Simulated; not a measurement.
Starting structure for a constructed model of the (0001) surface of hcp Mg, a layer of Sc in place of the second plane (bottom of the slab: a bare face, its two planes held).

```yaml
crystal:
  lattice:
    - [3.19902, 0.00000, 0.00000]
    - [-1.59951, 2.77043, 0.00000]
    - [0.00000, 0.00000, 29.50000]
  atoms:
    - { symbol: Mg, position: [0.66667, 0.33333, 0.27465] }
    - { symbol: Mg, position: [0.33333, 0.66667, 0.36243] }
    - { symbol: Mg, position: [0.66667, 0.33333, 0.45021] }
    - { symbol: Mg, position: [0.33333, 0.66667, 0.53799] }
    - { symbol: Sc, position: [0.66667, 0.33333, 0.63167] }
    - { symbol: Mg, position: [0.33333, 0.66667, 0.72535] }
```

The numbers are results of PBE (plane waves to 420 eV, PAW), not measurements.

Set-up: 6 atoms, 13.3 Å thick at the start; mesh 13x13x1; 0.1 eV smearing; dipole correction on; 2 atoms held, the rest relaxed; held to the start's symmetry, so lower structures may exist; no spin, no spin-orbit, no U. Held atoms (counted from 1): 1, 2.

Task: Which atoms move most when this structure relaxes, how far, and what energy is gained?

Result: the energy falls by 0.031 eV. It is one candidate, not shown to be the stable structure of the face. Moves over a fifth of the largest (Å, atoms counted from 1):

```
atom    Δx    Δy     Δz
----  ----  ----  -----
Mg6   0.00  0.00  -0.19
Mg4   0.00  0.00   0.07
Sc5   0.00  0.00  -0.05
Mg3   0.00  0.00   0.04
```

Path of the relaxation:

```
step  E − E_final (eV)  largest force component (eV/Å)
----  ----------------  ------------------------------
1                0.031                           0.249
2                0.002                           0.112
3                0.000                           0.014
4                0.000                           0.014
```
